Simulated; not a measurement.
# BeS: x(Pd) = 0.667, 6 atoms, Imm2

Base system: BeS in the zinc blende structure (space group F-43m, No. 216; a = 4.869 Å).

The other end (x = 1) is BePd in the zinc blende structure (space group F-43m, No. 216; a hypothetical phase, not in the database extracts checked): 15.23 Å³/atom, gap zero; this end may not be an ambient phase.

The change: Pd replaces 66.7 % of the S, ordered in a cell of 6 atoms (starting symmetry Imm2) and fully relaxed. The relaxation left the zinc blende framework: Pd ends with S as well as Be among its near neighbours, and some Be–Be distances fall to 2.24 Å. The mixing energy and the volume deviation therefore include a change of structure, not only mixing on the zinc blende lattice.

Computed with r2SCAN, scalar-relativistic without spin-orbit coupling. Γ-centred 16×16×16 mesh, Fermi–Dirac width 0.05 eV, for the changed cell.

```json
[
 {"quantity": "volume per atom", "base": "14.42 Å³", "changed": "12.72 Å³", "shift": "-1.708 Å³"},
 {"quantity": "density", "base": "2.36 g/cm³", "changed": "5.92 g/cm³", "shift": "+3.554 g/cm³"},
 {"quantity": "shortest interatomic distance", "base": "3.984 bohr", "changed": "3.976 bohr", "shift": "-0.008 bohr"},
 {"quantity": "band gap", "base": "3.59 eV", "changed": "zero", "shift": "–"},
 {"quantity": "mixing energy (to 0.01 eV only: unlike meshes or grids) (against an end that may be hypothetical)", "base": "–", "changed": "-0.02 eV/atom", "shift": "–"},
 {"quantity": "deviation of the volume from the linear (Vegard-type) interpolation", "base": "–", "changed": "-15.0 %", "shift": "–"}
]
```

Each cell is one ordered arrangement of few atoms, which overstates ordering effects compared with a random alloy. Whether these cells are dynamically stable was not tested. The final runs are not spin-polarised.
